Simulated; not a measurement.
A computed series for CdGeAs2: carrier doping

The reference is CdGeAs2 in the chalcopyrite structure (space group I-42d, No. 122; a = 6.0473 Å, c = 11.4897 Å).

Carriers are added at fixed cell with a uniform background, and the atoms are relaxed in the doped cells; the Fermi–Dirac width is that of 300 K.

Computed with PBE (PAW, without spin-orbit coupling).

Notes on the quantities. Fermi level from band edge: Fermi level relative to the doped band's edge (positive inside the band; to 0.05 eV). Gap between the host's bands: read on the 11×11×11 k-mesh, which need not hit the valence band's top; on an 8×8×8 mesh the undoped gap is 0.12 eV, so differences of 0.01 eV in this column carry no meaning.

```csv
change,Fermi level from band edge,gap between the host's bands
undoped,–,0.09 eV
electrons 3.0×10^21 cm⁻³,?,0.09 eV
electrons 5.0×10^21 cm⁻³,+1.10 eV,0.09 eV
electrons 7.0×10^21 cm⁻³,+1.15 eV,0.10 eV
holes 3.0×10^21 cm⁻³,+0.40 eV,0.09 eV
holes 5.0×10^21 cm⁻³,+0.50 eV,0.09 eV
holes 7.0×10^21 cm⁻³,+0.55 eV,0.09 eV
```

**Question.** What belongs in the blanks?

**Answer.** 
- electrons 3.0×10^21 cm⁻³, Fermi level from band edge: +1.00 eV

Charged cell with a jellium background: band edges are those of the host's band count, energies are not comparable with the neutral cell, and many-body gap narrowing is missing. Whether these cells are dynamically stable was not tested. A zero or small gap of CdGeAs2 can be the functional's error rather than a property of the material.
